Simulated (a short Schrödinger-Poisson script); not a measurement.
Structure: gated Al0.25Ga0.75N/GaN polarisation-induced gas, at 300 K.

```
layer       material  thickness (nm)  Na (cm⁻³)
-----  -------------  --------------  ---------
1      Al0.25Ga0.75N              10          -
2                GaN            6000       1e15
```

Constants are typed, rounded textbook-type inputs, not results; the design itself was drawn at random and stands for no fabricated device. Al0.25Ga0.75N: permittivity 9.35, conduction-band edge (eV) 0.336, gap (eV) 3.91, electron mass (mₑ) 0.23, Nv at 300 K (cm⁻³) 4.6e19. GaN: permittivity 9.5, conduction-band edge (eV) 0, gap (eV) 3.43, Nv at 300 K (cm⁻³) 4.6e19.

Channel valleys (confinement mass, in-plane density-of-states mass, number): Γ 0.2, 0.2, 1. At the gate the conduction-band edge of layer 1 lies 1.17 eV − eVg above the Fermi level of the channel; the field vanishes at the back. Sheet of polarisation charge: +1.2e13 e/cm² at 10 nm from the gate. The barrier under the gate holds no holes. Gaps are held at their typed values at every temperature. Mesh 0.08 nm at interfaces.

Solved with a short Schrödinger-Poisson script written for these runs: 1D Poisson equation in equilibrium, electrons quantum, Hartree plus LDA exchange-correlation (BenDaniel-Duke, 40 states a valley, the channel's in-plane mass for all, wave functions free to enter the barrier), parabolic valleys, classical holes, full ionisation, no traps, pinning or gate leakage.

The same stack at other levels of the model or other numerical settings:

| run | sheet density of all electrons at Vg = 0.5 V (cm⁻²) | sheet density of all electrons at Vg = -1 V (cm⁻²) | capacitance at Vg = 0.5 V (μF/cm²) | centroid of the channel electrons at Vg = 0.5 V (nm) | rough cost against the base |
|---|---|---|---|---|---|
| base | 8.77e12 | 1.91e12 | 0.766 | 2.04 | about 1 |
| electrons treated as classical, Boltzmann | 9.38e12 | 2.05e12 | 0.802 | 1.00 | 0.02 |
| electrons treated as classical, Fermi-Dirac | 8.62e12 | 1.95e12 | 0.731 | 1.94 | 0.08 |
| electrons treated as quantum, Hartree | 8.57e12 | 1.81e12 | 0.760 | 2.26 | 0.6 |
| mesh six times as coarse | 8.77e12 | 1.91e12 | 0.766 | 1.97 | 0.3 |
| one subband a valley | 8.73e12 | 1.90e12 | 0.761 | 1.53 | 0.3 |

The classical rows ignore confinement, and Boltzmann statistics overrate the density once the band edge passes the Fermi level.
